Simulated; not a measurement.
## What uniaxial strain ε_xx = −1.50 % does to ZnSiP2

The reference is ZnSiP2 in the chalcopyrite structure (space group I-42d, No. 122; a = 5.306 Å, c = 10.380 Å). Axes: x, y, z lie along a, b, c of the conventional cell.

It is then changed as follows: uniaxial strain ε_xx = −1.50 %, all other strain components held at zero; the atoms relax in the strained cell.

Level of theory: LDA, PAW, 420 eV (no spin-orbit coupling). Settings: 9×9×9 k-points, 0.05 eV Fermi–Dirac smearing.

The volume per atom decreases by 0.274 Å³, from 18.27 Å³ to 17.99 Å³ and the space group changes from I-42d (No. 122) to I2_12_12_1 (No. 24). The energy grows by 2.0 meV/atom and the pressure (mean of the normal stresses, compression positive) goes from zero to 1.52 GPa. The band gap remains 1.11 eV and the smallest direct gap grows by 0.022 eV to 1.14 eV. The electron mass changes from 1.5 mₑ along c, 0.24 mₑ across (at Γ) to 0.67 mₑ along x, 0.25 mₑ along y, 0.24 mₑ along z (off the special points) and the hole mass becomes 0.17 mₑ along z, 0.36 mₑ across (at Γ) (base: 0.17 mₑ along c, 0.36 mₑ across (at Γ)). The valence-band top at Γ (three highest levels, from the VBM) goes from 0.00, -0.11, -0.11 eV to 0.00, -0.03, -0.13 eV and the stress (xx, yy, zz, yz, xz, xy; compression positive) amounts to (2.32, 1.08, 1.16, 0.00, 0.00, 0.00) GPa.

Cost of the whole job for the changed cell (relaxation, final SCF and bands): very roughly 4 core-minutes.

Masses are band curvatures over ±0.01 Å⁻¹ around the edge. No phonon test of stability was made. k-point labels follow each cell's own Brillouin zone.
